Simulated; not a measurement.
# Response to strain in MgSe

The parent structure is MgSe in the wurtzite structure (space group P6_3mc, No. 186; a cell from a computed database, its experimental status unchecked).

```
CELL_PARAMETERS angstrom
      4.25732     0.00000     0.00000
     -2.12866     3.68695     0.00000
      0.00000     0.00000     6.86377
ATOMIC_POSITIONS crystal
  Mg 0.66667 0.33333 0.49802
  Mg 0.33333 0.66667 0.99802
  Se 0.66667 0.33333 0.87698
  Se 0.33333 0.66667 0.37698
```

Cartesian axes are those of the cell as printed.

Strains are applied to the cell and any free atomic positions relax; under biaxial strain the out-of-plane vector relaxes too.

Method: PBE (PAW, no spin-orbit coupling), earlier PAW set.

Notes on the quantities. pressure: mean of the normal stresses, compression positive.

| variant | space group | electron mass | pressure | band gap |
|---|---|---|---|---|
| base | P6_3mc (No. 186) | 0.18 mₑ along c, 0.20 mₑ across (at Γ) | 0.0 kbar | 2.55 eV |
| biaxial strain +0.41 %, plane normal [001], relaxed out of plane | P6_3mc (No. 186) | 0.18 mₑ out of plane, 0.20 mₑ in plane (at Γ) | -2.1 kbar | 2.51 eV |
| biaxial strain +4.34 %, plane normal [001], relaxed out of plane | P6_3mc (No. 186) | 0.18 mₑ out of plane, 0.19 mₑ in plane (at Γ) | -19.0 kbar | 2.07 eV |
| isotropic strain −4.66 % | P6_3mc (No. 186) | 0.19 mₑ along c, 0.21 mₑ across (at Γ) | 86.1 kbar | 3.20 eV |
| isotropic strain −1.58 % | P6_3mc (No. 186) | 0.19 mₑ along c, 0.20 mₑ across (at Γ) | 23.7 kbar | 2.76 eV |
| uniaxial strain ε_yy = +3.43 % | Cmc2_1 (No. 36) | 0.20 mₑ along x, 0.19 mₑ along y, 0.18 mₑ along z (at Γ) | -14.5 kbar | 2.35 eV |
| uniaxial strain ε_zz = −0.52 % | P6_3mc (No. 186) | 0.18 mₑ along z, 0.20 mₑ across (at Γ) | 2.3 kbar | 2.56 eV |
| tensor shear ε_yz = −2.62 % | Cm (No. 8) | – | -0.2 kbar | 2.46 eV |
| tensor shear ε_xy = −1.09 % | P2_1 (No. 4) | 0.18 mₑ along z, 0.20 mₑ across (at Γ) | -0.1 kbar | 2.55 eV |
| tensor shear ε_xz = −0.27 % | Cc (No. 9) | 0.18 mₑ along z, 0.20 mₑ across (at Γ) | 0.0 kbar | 2.55 eV |

Effective masses come from finite differences of ±0.01 Å⁻¹. Whether these cells are dynamically stable was not tested. This is not the structure that MgSe has at room temperature and ambient pressure.
